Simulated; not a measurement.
**MgO: uniaxial strain ε_zz = +3.00 %**

Start from MgO in the rock salt structure (space group Fm-3m, No. 225; a = 4.2141 Å). Axes: x, y, z lie along the cube axes.

Modification: uniaxial strain ε_zz = +3.00 %, all other strain components held at zero, atoms relaxed at fixed cell.

The values are results of Kohn–Sham DFT with the PBEsol functional, run with PAW and 420 eV plane waves, without spin-orbit coupling, not measurements. Γ-centred 13×13×13 mesh, Fermi–Dirac width 0.05 eV.

The volume per atom rises by 0.281 Å³ (9.35 Å³ → 9.64 Å³) and the space group changes from Fm-3m (No. 225) to I4/mmm (No. 139). The shortest interatomic distance remains 210.7 pm and the energy increases by 6.8 meV/atom. The pressure (mean of the normal stresses, compression positive) falls by 4.121 GPa (0.01 GPa → -4.12 GPa) and the band gap shrinks by 0.32 eV, from 4.62 eV to 4.30 eV (an upper bound: an edge found on the path is not a true extremum; the changed cell). The stress (xx, yy, zz, yz, xz, xy; compression positive) is (-2.53, -2.53, -7.29, 0.00, 0.00, 0.00) GPa.

Final structure:

```yaml
crystal:
  lattice:
    - [0.00000, 2.10705, 2.17026]
    - [2.10705, 0.00000, 2.17026]
    - [2.10705, 2.10705, 0.00000]
  atoms:
    - { symbol: Mg, position: [0.00000, 0.00000, 0.00000] }
    - { symbol: O, position: [0.50000, 0.50000, 0.50000] }
```

No phonon test of stability was made.
